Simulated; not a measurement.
Start of a relaxation of (Si,Sn) alloy cell SnSi7 (diamond start), prepared with a machine-learned potential:

```xyz
64
Lattice="11.2427 -0.0015 0.0008 -0.0015 11.2425 -0.0005 0.0008 -0.0005 11.2426" Properties=species:S:1:pos:R:3 pbc="T T T"
Si     5.6526    -0.0458     0.0751
Si     8.4279     2.8153    -0.0053
Si     8.3990    -0.0444     2.8069
Si    -0.1667     0.0927     0.1073
Si     2.6976     2.7399    -0.0669
Si     5.7223     5.7493    -0.0763
Si     8.4295     8.4458     0.0093
Si     2.8553    -0.0299     2.7979
Si     5.7183     2.6468     2.8819
Si     8.3167     5.5441     2.6689
Si     5.6508    -0.0287     5.5674
Si     8.4640     2.7746     5.6278
Si     8.3325     0.0847     8.5637
Si    -0.0043     5.6399    -0.0180
Si     2.9552     8.2889     0.1437
Sn    -0.0213     2.8398     2.8014
Si     2.7124     5.7513     2.8866
Si     5.6205     8.4593     2.7741
Si     0.0833     0.0822     5.4884
Si     2.8136     2.8177     5.5806
Sn     5.6165     5.6482     5.5729
Si     8.2515     8.4485     5.6057
Sn     2.8935     0.0623     8.2782
Sn     5.6816     2.8526     8.4472
Si     8.4857     5.6418     8.4522
Si     0.0800     8.5602     2.6985
Si     0.0750     5.5318     5.7641
Si     2.7893     8.4578     5.5998
Si    -0.0465     2.8314     8.4378
Si     2.7785     5.6335     8.4793
Si     5.6397     8.4483     8.4687
Si    -0.0316     8.1759     8.4268
Si     7.0664     1.3568     1.4171
Si     9.7539     4.2977     1.2645
Si     9.7321     1.3079     4.2513
Si     1.4650     1.2957     1.3492
Sn     4.2419     4.2242     1.4282
Si     7.0211     7.0833     1.3843
Si     9.7796     9.8503     1.4243
Si     4.2267     1.3669     4.2250
Si     7.1288     4.0819     4.1330
Sn     9.8637     6.9924     4.1790
Si     7.0991     1.3116     6.9359
Si     9.8300     4.1911     7.0601
Si     9.7963     1.4552     9.8593
Si     1.3790     7.0320     1.4045
Si     4.2559     9.8165     1.4323
Si     1.4909     4.3126     4.3172
Si     4.1282     7.1870     4.1168
Si     6.9692     9.8341     4.1631
Si     1.2942     1.5591     6.8951
Si     4.0254     4.2206     7.0434
Si     7.0937     7.0937     7.1626
Sn     9.8381     9.8774     7.0492
Si     4.2552     1.3839    10.0380
Si     7.1645     4.3397     9.9231
Si     9.8112     6.9712     9.8828
Si     1.4453     9.8783     4.1669
Si     1.4564     6.9786     7.0385
Si     4.3666     9.7090     6.8841
Si     1.3578     4.2156     9.8275
Si     4.2426     7.0294     9.8239
Si     7.0023     9.8513     9.8883
Sn     1.3218     9.7136     9.9876
```

All values below come from PBE (plane waves to 420 eV, PAW). No spin–orbit coupling. Its k-point mesh 2×2×2 shifted by 0.5, 0.5, 0.5, Fermi–Dirac width 0.01 eV.

Held fixed: nothing of the cell; free forces relaxed under 0.03 eV/Å.

### Question
What does it relax into, and how much energy is released?

### Answer
The energy falls by 0.134 eV, and the end has space group P1.

```xyz
64
Lattice="11.2214 -0.0050 0.0020 -0.0050 11.2198 0.0030 0.0020 0.0030 11.2185" Properties=species:S:1:pos:R:3 pbc="T T T"
Si     5.6262    -0.0361     0.0741
Si     8.4016     2.8257     0.0023
Si     8.3894    -0.0550     2.8198
Si    -0.1422     0.0830     0.0812
Si     2.7023     2.7249    -0.0603
Si     5.7110     5.7247    -0.0810
Si     8.4298     8.4312     0.0050
Si     2.8629    -0.0176     2.7831
Si     5.6984     2.6551     2.8770
Si     8.3125     5.5224     2.6674
Si     5.6368    -0.0397     5.5567
Si     8.4609     2.7573     5.6210
Si     8.3429     0.0821     8.5258
Si    -0.0064     5.6240    -0.0146
Si     2.9367     8.2871     0.1221
Sn    -0.0038     2.8483     2.8071
Si     2.6984     5.7375     2.8906
Si     5.6049     8.4363     2.7795
Si     0.0726     0.0761     5.4928
Si     2.7990     2.8235     5.5679
Sn     5.5911     5.6121     5.5811
Si     8.2272     8.4363     5.6083
Sn     2.8703     0.0616     8.2908
Sn     5.6360     2.8348     8.4463
Si     8.4724     5.6266     8.4314
Si     0.0832     8.5370     2.7035
Si     0.0864     5.5284     5.7458
Si     2.7871     8.4359     5.5951
Si    -0.0482     2.8245     8.4104
Si     2.7761     5.6168     8.4633
Si     5.6252     8.4293     8.4453
Si    -0.0194     8.1893     8.4112
Si     7.0500     1.3532     1.4124
Si     9.7422     4.2808     1.2786
Si     9.7378     1.3085     4.2436
Si     1.4482     1.3056     1.3491
Sn     4.2092     4.2206     1.4261
Si     6.9990     7.0616     1.3863
Si     9.7799     9.8466     1.4187
Si     4.2160     1.3686     4.2306
Si     7.1120     4.0636     4.1344
Sn     9.8212     6.9820     4.1859
Si     7.0685     1.3233     6.9354
Si     9.8067     4.1884     7.0421
Si     9.7791     1.4630     9.8415
Si     1.3893     7.0123     1.4021
Si     4.2482     9.7962     1.4328
Si     1.4881     4.3065     4.3107
Si     4.1169     7.1521     4.1134
Si     6.9518     9.8073     4.1606
Si     1.3043     1.5479     6.8757
Si     4.0127     4.2014     7.0345
Si     7.0622     7.0666     7.1398
Sn     9.8272     9.8338     7.0322
Si     4.2394     1.3812     9.9982
Si     7.1376     4.3272     9.8779
Si     9.8115     6.9708     9.8414
Si     1.4489     9.8645     4.1739
Si     1.4477     6.9782     7.0355
Si     4.3332     9.7138     6.8953
Si     1.3572     4.1991     9.8061
Si     4.2408     7.0101     9.7968
Si     6.9844     9.8365     9.8624
Sn     1.3224     9.7035     9.9348
```
